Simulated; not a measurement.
**By hand: energy of one form of WO3 over another**

Subject: the energy of one form of WO3 over another. The value is E(A) − E(B), in meV per atom.

A: WO3 (ReO3 type, Pm-3m), 4 atoms in the cell, the ideal cubic structure with its atoms held on their sites by symmetry, so that the octahedra can't tilt and W can't move off centre; this is a cell whose start was taken from, or built on, an entry of a structure database, and that this text hasn't matched to a measured one; spin state with PBE: run without spin.
```yaml
crystal:
  lattice:
    - [3.82614, 0.00000, 0.00000]
    - [0.00000, 3.82614, 0.00000]
    - [0.00000, 0.00000, 3.82614]
  atoms:
    - { symbol: W, position: [0.00000, 0.00000, 0.00000] }
    - { symbol: O, position: [0.00000, 0.00000, 0.50000] }
    - { symbol: O, position: [0.50000, 0.00000, 0.00000] }
    - { symbol: O, position: [0.00000, 0.50000, 0.00000] }
```

B: WO3 (P2_1/c, with a cell very close to orthorhombic), 32 atoms in the cell; this is a cell whose start was taken from, or built on, an entry of a structure database, and that this text hasn't matched to a measured one; spin state with PBE: run without spin. Cell: a = 7.721 Å, b = 7.524 Å, c = 7.869 Å, α = 90.00°, β = 90.00°, γ = 90.00°.

The program with PAW potentials; structures come from PBE relaxations, nuclei static, no net charge. The program runs with its default PAW set. Other levels take these structures. The lattices are those relaxed with PBE, so at other levels the solids can be strained, which adds to the spread. Larger cells are relaxed from a start prepared with the learned potential CHGNet, on a coarser mesh till forces fall under 0.03 eV/Å, which some starts already meet. A dispersion term (D3(BJ), or D4 for r2SCAN) was computed beside these levels and is taken off wherever the name lacks it. The runs are scalar-relativistic, without spin-orbit coupling. The d electrons get no Hubbard U.

Total energies of the cells in eV, at zero smearing width. They compare only within one column; the weights balance every element.

| cell | atoms | weight | PBE | LDA |
|---|---|---|---|---|
| A: WO3 (ReO3 type) | 4 | +8 | -12088.26462 | -11796.59200 |
| B: WO3 (P2_1/c) | 32 | −1 | -96707.29188 | -94373.32487 |

PBE: 8 × (-12088.26462) − (-96707.29188) = 1.175 eV; dividing by 32 atoms gives 37 meV/atom.

LDA: 8 × (-11796.59200) − (-94373.32487) = 0.589 eV; dividing by 32 atoms gives 18 meV/atom.

What follows from the PBE value: Against the thermal energy at 300 K, k_BT = 25.9 meV, the difference of 36.7 meV per atom is 1.4 k_BT. To turn the order at 1000 K, where k_BT = 86.2 meV, the higher one would need 0.43 k_B per atom more entropy.
